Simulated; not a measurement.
Take AlP in the zinc blende structure (space group F-43m, No. 216; a = 5.4786 Å) as the base.

Now apply this change: a negative pressure, −2 GPa.

Levels (PAW): r2SCAN (500 eV, scalar-relativistic without spin-orbit coupling); HSE06+SOC (420 eV, with spin-orbit coupling).

The geometry is relaxed with r2SCAN.

- r2SCAN band gap = 1.97 eV
- r2SCAN valence-band top at Γ = 0.00, 0.00, 0.00 eV

Q: Predict the band gap and valence-band top at Γ from HSE06+SOC.

A: The band gap increases by 0.34 eV, from 1.97 eV to 2.31 eV; the valence-band top at Γ (three highest Kramers pairs, from the VBM) becomes 0.00, 0.00, -0.06 eV (r2SCAN: 0.00, 0.00, 0.00 eV). The threefold valence maximum splits by Δso ≈ 0.06 eV.

Single points use the geometry relaxed with r2SCAN. Their cutoffs differ, which shifts pressures a little. HSE06 gaps are upper bounds (no full band path). Differences between runs with and without spin-orbit coupling are approximate. Load acts through the strain it causes; cell and atoms are relaxed under it. Whether these cells are dynamically stable was not tested.
